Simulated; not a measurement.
## Cu, alloy series

The reference is Cu in the fcc (Cu type) structure (space group Fm-3m, No. 225; a = 3.6297 Å).

The other end (x = 1) is Au in the fcc (Cu type) structure (space group Fm-3m, No. 225): 17.96 Å³/atom, gap zero.

Au replaces a fraction x of Cu; each row is one arrangement (x, atoms in the cell, starting space group or random), fully relaxed.

Method: PBE (plane waves to 420 eV, PAW, scalar-relativistic without spin-orbit coupling).

Candidates:
(a) x(Au) = 0.25, 4 atoms, C2/m
(b) x(Au) = 0.667, 3 atoms, Immm
(c) x(Au) = 0.5, 4 atoms, I4_1/amd

Before the change:

```
Item                            Result
-----------------------------  -------
Shortest interatomic distance  2.567 Å
```

### Question
Order them by shortest interatomic distance, highest first.

### Answer
(c) x(Au) = 0.5, 4 atoms, I4_1/amd (2.724 Å), (b) x(Au) = 0.667, 3 atoms, Immm (2.714 Å), (a) x(Au) = 0.25, 4 atoms, C2/m (2.578 Å)

These are small ordered cells, not random alloys; other orderings at the same x differ. Stability against distortions was not tested. All final runs are without spin polarisation. Under x(Au) = 0.667, 3 atoms, Immm the cell changed shape so far that it is another structure.

The program is a first-principles code.
